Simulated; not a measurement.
The starting structures come from a database of crystals and need not be the phases stable at ambient conditions.

Evanescent states of BaH₅ClO₃ (P4/nmm, not sure to be the ambient phase, 20 atoms a cell, 11.8 Å³ an atom) along the normal of (111)

The numbers are results of r2SCAN (plane waves, PAW), not measurements.

No gap correction and no spin-orbit coupling.

Energies count from the valence-band top; κ is the least over a 6×4 mesh across the current.

```csv
E (eV),κ (1/Å),where
0.13,0.210,Γ
0.39,0.292,Γ
0.65,0.328,Γ
0.91,0.352,Γ
1.17,0.369,Γ
1.43,…,Γ
1.69,…,Γ
1.95,…,Γ
2.21,…,Γ
2.47,…,Γ
2.73,…,Γ
2.99,…,Γ
3.25,…,Γ
3.51,…,Γ
3.77,…,Γ
4.03,0.352,Γ
4.29,…,Γ
4.55,0.311,Γ
4.81,0.281,Γ
5.07,0.243,Γ
5.33,0.187,Γ
5.59,0.081,Γ
```

Complete the blanks.


- 1.43, κ (1/Å): 0.381
- 1.69, κ (1/Å): 0.390
- 1.95, κ (1/Å): 0.395
- 2.21, κ (1/Å): 0.398
- 2.47, κ (1/Å): 0.399
- 2.73, κ (1/Å): 0.397
- 2.99, κ (1/Å): 0.393
- 3.25, κ (1/Å): 0.387
- 3.51, κ (1/Å): 0.378
- 3.77, κ (1/Å): 0.366
- 4.29, κ (1/Å): 0.334
